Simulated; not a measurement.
Data:

```xyz
2
Lattice="0.0550 2.2477 2.2477 2.2477 0.0550 2.2477 2.2477 2.2477 0.0550" Properties=species:S:1:pos:R:3 pbc="T T T"
Ga     0.0092     0.0092     0.0092
N      1.1284     1.1284     1.1284
```

All values below come from PBE with spin-orbit coupling, rigid bands (plane waves, PAW). Condition of this run: biaxial stress in (111) of 12 GPa (compression positive) (the target of the relaxation). How the cell was made: cell and atoms relaxed with PBEsol, then loaded as said.

Question: What conductivity effective mass do dilute holes have at 300 K, from the conductivity averaged over directions?

Answer: 0.82 mₑ. This is an average: under this load the holes are much heavier along [111] than in the (111) plane.

Question: What conductivity effective mass do dilute electrons have at 300 K, averaged in the same way?

Answer: 0.187 mₑ.

Question: And the band gap?

Answer: 1.87 eV at this level; semilocal functionals usually fall short of the measured gap.

Rigid bands, one relaxation time for all states, no polarons. Geometry: cell and atoms relaxed with PBEsol.

GaN under load (space group R3m) is not the form stable at room temperature and pressure; it is a metastable, high-pressure, high- or low-temperature or hypothetical form.
